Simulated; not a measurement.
Subject: the formation energy of TiC (NiAs type, P6₃/mmc) from the elements. Reaction: C (graphite) + Ti (hcp) → TiC (NiAs type). The sign is products less reactants. The value is per atom of the solid.

TiC (NiAs type, P6₃/mmc), 4 atoms in the cell; this is a structure built by hand that this text hasn't matched to a measured one; spin state with PBE: run without spin, k-point mesh 12×12×8 on the run's own vectors.
```yaml
crystal:
  lattice:
    - [3.01083, 0.00000, 0.00000]
    - [-1.50541, 2.60745, 0.00000]
    - [0.00000, 0.00000, 5.34040]
  atoms:
    - { symbol: Ti, position: [0.00000, 0.00000, 0.00000] }
    - { symbol: Ti, position: [0.00000, 0.00000, 0.50000] }
    - { symbol: C, position: [0.33333, 0.66667, 0.25000] }
    - { symbol: C, position: [0.66667, 0.33333, 0.75000] }
```

C (graphite, P6₃/mmc), 4 atoms in the cell, k-point mesh 18×18×6 on the run's own vectors. Conventional cell: a = 2.4650 Å, b = 2.4650 Å, c = 6.7419 Å, α = 90.00°, β = 90.00°, γ = 120.00°.

Ti (hcp, P6₃/mmc), 2 atoms in the cell; spin state with PBE: run without spin, k-point mesh 24×24×14 on the run's own vectors. Conventional cell: a = 2.8870 Å, b = 2.8870 Å, c = 4.5768 Å, α = 90.00°, β = 90.00°, γ = 120.00°.

Computed with an electronic-structure code (plane waves, PAW), the program's default PAW set, cutoff 420 eV, 500 eV for r2SCAN. The structures are at rest with PBE+D3(BJ); other levels are single points on them. Neutral cells; Fermi-Dirac smearing of at most 0.10 eV in the solids, energies taken to zero width. The lattices are those relaxed with PBE+D3(BJ), so at other levels the solids can be strained, which adds to the spread. A dispersion term (D3(BJ), or D4 for r2SCAN) was computed beside these levels and is taken off wherever the name lacks it. No zero-point or thermal terms.

Problem. Estimate the value that r2SCAN returns for this input.

Solution. -0.54 eV/atom, for C (graphite) + Ti (hcp) → TiC (NiAs type).

Problem. List the value at the remaining levels and say how far they part.

Solution. 
```json
[
 {"Method": "PBE+D3(BJ)", "value (eV/atom)": "-0.44", "less r2SCAN": "0.10"},
 {"Method": "r2SCAN+D4", "value (eV/atom)": "-0.57", "less r2SCAN": "-0.03"}
]
```

The levels span 0.13 eV/atom, from r2SCAN+D4 (-0.57) to PBE+D3(BJ) (-0.44).

The program is a first-principles code.
